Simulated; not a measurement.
Starting geometry of a relaxation of a model of amorphous carbon (C64), as a machine-learned potential (CHGNet) and a short ab initio anneal left it, thermal displacements included (the thermostat lags, so the frame can be far hotter than the set 300 K). It is a model cell: composition and starting density were chosen by hand, and all elements were melted together.

```xyz
64
Lattice="8.1697 0.0000 0.0000 0.0000 8.1697 0.0000 0.0000 0.0000 8.1697" Properties=species:S:1:pos:R:3 pbc="T T T"
C      2.2399     0.2265     2.4671
C      1.4049     0.5592     7.1208
C      6.1009     6.1696     4.4089
C      0.2792     1.9498     2.9917
C      6.4746     4.4806     1.2083
C      4.0433     5.0113     4.0797
C      2.2789     3.4123     4.6360
C      6.4217     7.3817     6.4786
C      3.6619     5.9030     5.2385
C      7.2387     0.3816     0.1517
C      2.0367     1.9239     0.9355
C      5.7508     6.4809     5.6949
C      1.7432     6.0786     2.1439
C      4.2109     0.4514     3.7395
C      6.7235     4.0066     7.2405
C      0.1651     1.1947     1.9351
C      7.5663     6.0719     2.6146
C      7.9356     4.8860     0.7057
C      4.4910     6.3762     6.2545
C      0.0320     0.4480     7.1556
C      5.3751     5.2229     3.6251
C      2.2140     6.0749     5.5113
C      6.1406     1.7602     4.4386
C      2.5259     2.2446     7.8122
C      3.4192     0.9843     4.6927
C      2.7512     5.7350     1.1428
C      5.5185     0.9692     3.5118
C      1.7016     7.8243     0.1206
C      4.3177     3.8278     0.2875
C      1.9555     7.0498     3.1333
C      3.6903     1.3615     6.1115
C      1.0699     3.6814     5.5009
C      1.4148     6.6456     4.5562
C      2.4946     2.6188     2.0583
C      6.7290     3.2138     6.1559
C      7.9792     4.6248     7.4570
C      1.8058     5.8831     6.9702
C      0.4751     5.5921     1.8232
C      0.9561     4.6764     6.7318
C      2.5760     6.6650     8.0147
C      6.2731     5.1850     2.4376
C      2.4388     1.5136     6.7949
C      3.2745     3.7339     2.3426
C      4.8606     7.4372     0.1411
C      2.4040     1.9847     4.5021
C      4.6086     2.2984     6.5154
C      7.3557     6.6074     3.8736
C      7.1050     0.8194     1.4483
C      6.1434     7.7996     7.7233
C      5.7109     2.4303     5.6676
C      4.7201     8.0856     1.4588
C      3.9422     2.8653     7.5907
C      7.9255     3.0954     5.1441
C      3.1162     4.0959     3.6466
C      3.9543     6.8941     7.4251
C      5.7701     0.6476     2.1689
C      0.0152     7.1541     4.9000
C      7.6166     2.2547     4.0601
C      3.5910     4.6356     1.2240
C      7.6586     7.7993     6.0033
C      3.7271     0.1013     2.4122
C      1.8131     2.0927     3.2455
C      1.5787     0.6054     1.3338
C      5.7227     4.0742     0.1335
```

Method: PBE, scalar-relativistic without spin-orbit coupling (plane waves to 420 eV, PAW). Sampling: one k-point at (1/4, 1/4, 1/4); Fermi-Dirac width 0.05 eV; no spin polarisation. One k-point is coarse where levels lie close to the Fermi energy, as here: forces can move by some tenths of an eV/Å on a denser mesh. The cell may change its shape at fixed volume.

Cut-offs for bonds: C-C 1.74 Å.

Task: What does the relaxation do?

Result: The energy falls by 251 meV/atom in 16 steps, and the largest force component goes from 6.55 to 0.027 eV/Å. Self-consistency was reached. The cell, cubic at the start, ends with the vectors (8.497, 0.010, 0.459), (0.010, 7.527, -0.087) and (0.459, -0.087, 8.552) Å. Stress components of up to 4.2 GPa stay, as the volume is fixed. Mean coordination at one set of cut-offs (metal atoms count anions alone where O, N, F or Cl are present): C 3.03 to 3.06.

Task: How do the atoms move (Å, apart from the cell's own change and a common shift)?

Result: 
```json
[
 {"atom": "C17", "dx": "-0.06", "dy": "-0.44", "dz": "0.31"},
 {"atom": "C62", "dx": "-0.05", "dy": "-0.46", "dz": "-0.13"},
 {"atom": "C31", "dx": "-0.20", "dy": "0.26", "dz": "-0.27"},
 {"atom": "C36", "dx": "0.15", "dy": "-0.25", "dz": "0.30"},
 {"atom": "C24", "dx": "0.36", "dy": "0.00", "dz": "0.14"},
 {"atom": "C25", "dx": "-0.10", "dy": "0.33", "dz": "-0.11"},
 {"atom": "C14", "dx": "-0.01", "dy": "0.31", "dz": "-0.18"},
 {"atom": "C4", "dx": "0.06", "dy": "-0.32", "dz": "0.11"},
 {"atom": "C47", "dx": "0.02", "dy": "-0.24", "dz": "0.23"},
 {"atom": "C20", "dx": "0.10", "dy": "-0.30", "dz": "-0.07"},
 {"atom": "C6", "dx": "-0.05", "dy": "0.31", "dz": "0.03"},
 {"atom": "C45", "dx": "-0.20", "dy": "0.03", "dz": "-0.23"},
 {"atom": "C12", "dx": "-0.17", "dy": "0.25", "dz": "0.02"},
 {"atom": "C19", "dx": "-0.19", "dy": "0.22", "dz": "-0.03"},
 {"atom": "C38", "dx": "-0.13", "dy": "-0.23", "dz": "0.12"},
 {"atom": "C15", "dx": "0.18", "dy": "-0.18", "dz": "0.13"},
 {"atom": "C22", "dx": "-0.02", "dy": "0.27", "dz": "-0.03"},
 {"atom": "C21", "dx": "-0.08", "dy": "0.26", "dz": "0.00"},
 {"atom": "C10", "dx": "0.03", "dy": "-0.23", "dz": "-0.13"},
 {"atom": "C16", "dx": "0.01", "dy": "-0.26", "dz": "-0.01"},
 {"atom": "C29", "dx": "0.22", "dy": "0.14", "dz": "-0.03"},
 {"atom": "C13", "dx": "-0.18", "dy": "-0.18", "dz": "-0.08"},
 {"atom": "C48", "dx": "0.10", "dy": "-0.21", "dz": "-0.11"},
 {"atom": "C7", "dx": "-0.21", "dy": "0.14", "dz": "-0.03"},
 {"atom": "C26", "dx": "-0.17", "dy": "-0.09", "dz": "-0.17"},
 {"atom": "C46", "dx": "-0.06", "dy": "0.09", "dz": "-0.22"},
 {"atom": "C11", "dx": "0.22", "dy": "0.07", "dz": "0.04"},
 {"atom": "C54", "dx": "-0.06", "dy": "0.21", "dz": "0.08"},
 {"atom": "C56", "dx": "0.18", "dy": "-0.05", "dz": "-0.13"},
 {"atom": "C9", "dx": "-0.12", "dy": "0.18", "dz": "0.04"},
 {"atom": "C44", "dx": "-0.01", "dy": "0.22", "dz": "0.02"},
 {"atom": "C18", "dx": "-0.03", "dy": "-0.12", "dz": "0.18"},
 {"atom": "C64", "dx": "0.17", "dy": "0.05", "dz": "0.12"},
 {"atom": "C43", "dx": "-0.17", "dy": "0.09", "dz": "0.08"},
 {"atom": "C37", "dx": "0.02", "dy": "-0.06", "dz": "-0.20"},
 {"atom": "C23", "dx": "0.12", "dy": "0.09", "dz": "-0.13"},
 {"atom": "C30", "dx": "-0.10", "dy": "-0.17", "dz": "-0.04"},
 {"atom": "C32", "dx": "-0.11", "dy": "0.13", "dz": "0.00"},
 {"atom": "C27", "dx": "0.05", "dy": "0.10", "dz": "-0.13"},
 {"atom": "C5", "dx": "0.05", "dy": "0.14", "dz": "0.07"},
 {"atom": "C40", "dx": "-0.08", "dy": "-0.14", "dz": "-0.06"},
 {"atom": "C53", "dx": "0.08", "dy": "-0.09", "dz": "0.12"},
 {"atom": "C57", "dx": "0.07", "dy": "-0.15", "dz": "-0.04"},
 {"atom": "C60", "dx": "0.09", "dy": "-0.13", "dz": "0.02"},
 {"atom": "C52", "dx": "0.11", "dy": "0.11", "dz": "-0.01"},
 {"atom": "C55", "dx": "-0.04", "dy": "0.10", "dz": "0.11"},
 {"atom": "C41", "dx": "-0.01", "dy": "-0.06", "dz": "0.14"},
 {"atom": "C51", "dx": "0.09", "dy": "0.12", "dz": "0.02"},
 {"atom": "C3", "dx": "-0.07", "dy": "0.09", "dz": "0.09"},
 {"atom": "C61", "dx": "0.02", "dy": "0.14", "dz": "0.03"},
 {"atom": "C35", "dx": "0.12", "dy": "-0.05", "dz": "-0.02"},
 {"atom": "C34", "dx": "-0.10", "dy": "0.01", "dz": "0.07"},
 {"atom": "C50", "dx": "0.07", "dy": "0.04", "dz": "-0.08"},
 {"atom": "C58", "dx": "0.03", "dy": "-0.07", "dz": "0.08"},
 {"atom": "C33", "dx": "0.03", "dy": "0.09", "dz": "-0.04"},
 {"atom": "C1", "dx": "0.06", "dy": "-0.08", "dz": "0.03"},
 {"atom": "C42", "dx": "0.06", "dy": "-0.05", "dz": "0.05"},
 {"atom": "C63", "dx": "-0.01", "dy": "-0.07", "dz": "-0.05"},
 {"atom": "C2", "dx": "0.02", "dy": "-0.04", "dz": "0.06"},
 {"atom": "C59", "dx": "-0.07", "dy": "0.02", "dz": "0.00"},
 {"atom": "C8", "dx": "0.02", "dy": "0.04", "dz": "-0.05"},
 {"atom": "C28", "dx": "0.02", "dy": "0.04", "dz": "-0.02"},
 {"atom": "C49", "dx": "-0.03", "dy": "0.03", "dz": "-0.02"},
 {"atom": "C39", "dx": "-0.01", "dy": "-0.01", "dz": "0.00"}
]
```
